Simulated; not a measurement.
Consider ZnS in the zinc blende structure (space group F-43m, No. 216; a = 5.443 Å). Axes: x, y, z lie along the cube axes.

The values are results of an electronic-structure code, PBE, PAW, cutoff 420 eV, no spin-orbit coupling, not measurements.

For the base:

| Quantity | Value |
|---|---|
| Shortest interatomic distance | 2.357 Å |
| Valley order | Γ 2.02 eV; L along ⟨111⟩ 3.26 eV; X along ⟨100⟩ 3.45 eV |
| Valence-band top at Γ | 0.00, 0.00, 0.00 eV |

One thing is altered: biaxial strain −1.50 %, plane normal [001], relaxed out of plane (Cartesian); in-plane vectors clamped, the third vector and the atoms free.

Predict the new ratio −ε⊥/ε∥.

The ratio −ε⊥/ε∥ comes out as 1.14.

What happens to the shortest interatomic distance?

The shortest interatomic distance shrinks by 0.010 Å (2.357 Å → 2.347 Å).

What does the calculation give for the valley order after the change?

The valley order (the lowest conduction-band minima on the path, energy above the VBM, named in the base's zone) goes from Γ 2.02 eV; L along ⟨111⟩ 3.26 eV; X along ⟨100⟩ 3.45 eV to Γ 2.03 eV; L along [111] 3.23 eV; X along [010] 3.33 eV; X along [001] 3.50 eV.

Estimate the effect on the in-plane stress.

The mean in-plane stress (compression positive) comes out as +1.4 GPa.

How does this affect the valence-band top at Γ?

The valence-band top at Γ (three highest levels, from the VBM) changes from 0.00, 0.00, 0.00 eV to 0.00, 0.00, -0.12 eV.

The levels and masses belong to the bands next to the band gap. No phonon test of stability was made.
